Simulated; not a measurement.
Input and output of a self-consistent single point for a (110) slab of SiS2 (cut from a parent of space group no. 122; 12 atoms in the cell) (unnamed code).

Computed with LDA (PW92), default PAW files made with PBE (plane waves; the unnamed code).

```xyz
12
Lattice="5.8826 0.0000 0.0000 -5.3063 5.8543 0.0000 0.0000 0.0000 20.1866" Properties=species:S:1:pos:R:3 pbc="T T T"
S     -2.5966     4.4873     7.2606
S      0.5198     4.2942     9.2359
S      0.2316     1.3670     7.0000
S      2.9979     1.5601     8.9753
S      0.0566     1.5601    11.2113
S      3.1729     1.3670    13.1866
S     -2.4215     4.2942    10.9506
S      0.3447     4.4873    12.9259
Si     2.2780     0.7318     7.1303
Si    -3.3164     3.6590     9.1056
Si    -0.3751     3.6590    11.0809
Si     5.2194     0.7318    13.0562
```

Reference input (self-consistent single point, DFT, LDA (PW92), plane waves, default PAW files made with PBE): basis.ecutwfc = 420 eV; kpoints.mp_grid.grid = 4 3 1; hamiltonian.xc = lda; hamiltonian.pseudopotentials = {kind: paw} (the program's default PAW files); scf.occupations.method = fermi_dirac; scf.occupations.width = 0.05 eV. This run's input differs from it in these lines:

Unnamed-code input:
```diff
@@ -22,3 +22,3 @@
 kpoints:
-  mp_grid: { grid: [4, 3, 1] }
+  mp_grid: { grid: [8, 6, 1] }
 hamiltonian:
```

Output (repeated stretches shortened):

```
SCF iter   1: F=—  HF=-9392.663671 eV  |F-HF|=—  |Δ(HF+E_count)|=         —  Δρ=4.29e-3  dr2=1.45e-1  ethr=1.77e-3  ⟨swp⟩=8.2  Hψ=6324  notcnv=0  defer=40
all-band conjugate gradients solve this SCF's bands
preconditioner: auto → Resta (q_TF=auto, 1.833 Å⁻¹)
SCF iter   2: F=—  HF=-9392.641912 eV  |F-HF|=—  |Δ(HF+E_count)|=   2.18e-2  Δρ=2.10e-3  dr2=5.48e-2  ethr=2.27e-4  ⟨swp⟩=3.7  Hψ=2356  notcnv=0  defer=105
   [... lines left out ...]
SCF iter   5: F=—  HF=-9392.632721 eV  |F-HF|=—  |Δ(HF+E_count)|=   5.29e-4  Δρ=1.58e-4  dr2=2.10e-4  ethr=5.14e-6  ⟨swp⟩=2.3  Hψ=1769  notcnv=0  defer=105
SCF iter   6: F=—  HF=-9392.632722 eV  |F-HF|=—  |Δ(HF+E_count)|=   6.70e-7  Δρ=3.76e-5  dr2=1.23e-5  ethr=3.28e-7  ⟨swp⟩=2.1  Hψ=1848  notcnv=0  defer=105
SCF iter   7: F=—  HF=-9392.632688 eV  |F-HF|=—  |Δ(HF+E_count)|=   3.40e-5  Δρ=9.66e-6  dr2=8.55e-7  ethr=1.92e-8  ⟨swp⟩=2.5  Hψ=1876  notcnv=0  defer=105
SCF iter   8: F=-9392.632688 eV  HF=-9392.632688 eV  |F-HF|=2.87e-8  |Δ(HF+E_count)|=   4.69e-7  Δρ=2.64e-6  dr2=6.11e-8  ethr=1.56e-10  ⟨swp⟩=13.3  Hψ=7070  notcnv=0
SCF 1 converged in 8 iterations: F = -9392.632688 eV  dr2 = 6.11e-8
Free energy (F): -9392.632688 eV
Internal energy: -9392.629474 eV  (E = F + TS)
E sigma→0 (E₀):  -9392.631081 eV
Entropy (-TS):   -0.003214 eV (-0.268 meV/atom)
Fermi energy:    -2.075025 eV
--- Forces (eV/Å), atoms counted from 1 ---
  atom   1  S      0.39881316    -0.02838059    -0.36653064
  atom   2  S     -0.00791116    -0.03951761     0.17996305
  atom   3  S      2.23243480    -0.61406122    -0.44172093
  atom   4  S      0.77850955     0.10650469    -0.16839096
  atom   5  S      0.77850955     0.10650469     0.16839096
  atom   6  S      2.23243480    -0.61406122     0.44172093
  atom   7  S     -0.00791116    -0.03951761    -0.17996305
  atom   8  S      0.39881316    -0.02838059     0.36653064
  atom   9  Si    -3.26989059     0.39297642     1.39432860
   [... lines left out ...]
  atom  12  Si    -3.26989059     0.39297642    -1.39432860
--- Stress (GPa, compression-positive) ---
       -3.213397       0.564384       0.000000
        0.564384      -1.445844      -0.000000
        0.000000      -0.000000      -0.902229
  P = ⅓ Tr σ = -1.8538 GPa (-18.538 kbar)
  The stress holds the Pulay correction. Without it, at fixed plane waves, as pw.x and ABINIT print it: P = -1.8611 GPa
```

The run converged in 8 iterations. Against the reference run the free energy is nearly the same (within 1 meV/atom), the largest force hardly changes (3.586 to 3.576 eV/Å) and the gap on the mesh goes from 0.535 to 0.418 eV.

The starting cell comes from a database of computed structures (which also holds hypothetical and non-ambient phases and stackings), without a prior relaxation at this level. The slab is cut from that crystal, and its faces are unrelaxed. Its lattice was rescaled by up to half a per cent. Spin polarisation is off, though cut faces can carry moments; a gap of a slab can lie between surface states. Forces in this geometry exceed 1 eV/Å.

Cost on one core of a shared machine: roughly 70 s.
